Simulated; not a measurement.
Starting geometry of a relaxation of a model of amorphous Hf$_{18}$O$_{34}$, as a machine-learned potential (CHGNet) left it. It is a model cell: composition and starting density were chosen by hand, and all elements were melted together. Formal charges leave 4 electrons over.

```
CELL_PARAMETERS angstrom
      8.76192     0.00000     0.00000
      0.00000     8.76192     0.00000
      0.00000     0.00000     8.76192
ATOMIC_POSITIONS crystal
  Hf 0.81226 0.68697 0.08544
  Hf 0.36808 0.69484 0.41696
  Hf 0.90977 0.35684 0.78434
  Hf 0.07605 0.70550 0.73877
  Hf 0.79764 0.96501 0.83250
  Hf 0.95743 0.19987 0.19627
  Hf 0.54630 0.00357 0.19081
  Hf 0.03305 0.54828 0.38726
  Hf 0.68572 0.43674 0.41389
  Hf 0.62789 0.35483 0.04180
  Hf 0.07175 0.99627 0.53844
  Hf 0.28627 0.47679 0.03077
  Hf 0.41717 0.83909 0.81728
  Hf 0.19775 0.14242 0.83439
  Hf 0.67429 0.79610 0.54794
  Hf 0.30271 0.26907 0.36867
  Hf 0.18143 0.88575 0.16712
  Hf 0.55812 0.22746 0.69669
  O  0.41967 0.08360 0.81755
  O  0.00681 0.70578 0.20420
  O  0.42193 0.32841 0.16344
  O  0.29915 0.66191 0.19029
  O  0.90112 0.34989 0.37447
  O  0.32471 0.03918 0.29760
  O  0.14194 0.75951 0.49232
  O  0.38958 0.90808 0.04555
  O  0.21725 0.17538 0.57535
  O  0.90151 0.85394 0.63520
  O  0.80981 0.49279 0.94387
  O  0.71667 0.89771 0.05927
  O  0.13216 0.37108 0.20550
  O  0.57373 0.83586 0.33522
  O  0.27512 0.65034 0.85827
  O  0.46939 0.38853 0.87361
  O  0.01327 0.50860 0.64048
  O  0.72496 0.19624 0.88308
  O  0.73415 0.37319 0.63995
  O  0.94368 0.77867 0.91076
  O  0.66005 0.53243 0.19242
  O  0.51107 0.27128 0.46942
  O  0.67263 0.03084 0.63813
  O  0.01314 0.00641 0.31717
  O  0.97296 0.12772 0.73504
  O  0.13708 0.36261 0.88658
  O  0.25691 0.48786 0.45099
  O  0.42816 0.84197 0.58784
  O  0.70574 0.18690 0.19703
  O  0.10590 0.07190 0.03964
  O  0.81856 0.63889 0.43561
  O  0.54428 0.58860 0.52000
  O  0.18388 0.91721 0.74865
  O  0.64270 0.77864 0.79347
```

Method: PBE, scalar-relativistic without spin-orbit coupling (plane waves to 420 eV, PAW). Sampling: one k-point at (1/4, 1/4, 1/4); Fermi-Dirac width 0.02 eV; no spin polarisation. The cell is held.

Bonds are counted up to Hf-Hf 3.34 Å, Hf-O 2.74 Å, O-O 1.58 Å. Two cations that share two anions don't count as bonded, nor two that share one unless they lie closer than Hf-Hf 3.25 Å.

Question: What does the relaxation do?

Answer: The energy falls by 34 meV/atom in 15 steps, and the largest force component goes from 0.93 to 0.029 eV/Å. The run converged. Stress components of up to 5.1 GPa stay. Mean coordination at one set of cut-offs (metal atoms count anions alone where O, N, F or Cl are present): Hf 6.00 to 6.00, O 3.18 to 3.18. A later run seeded with moments lost them.

Question: Which 6 atoms move most, and how (Å, apart from the cell's own change and a common shift)? Number the atoms from 1 through the whole list, Hf and O together.

Answer: 
```tsv
atom	dx	dy	dz
Hf11	0.25	-0.33	-0.32
O24	0.10	0.25	-0.37
O21	0.15	0.32	0.15
O25	-0.02	-0.30	0.22
O29	-0.18	0.29	-0.14
O32	0.26	0.13	0.02
```
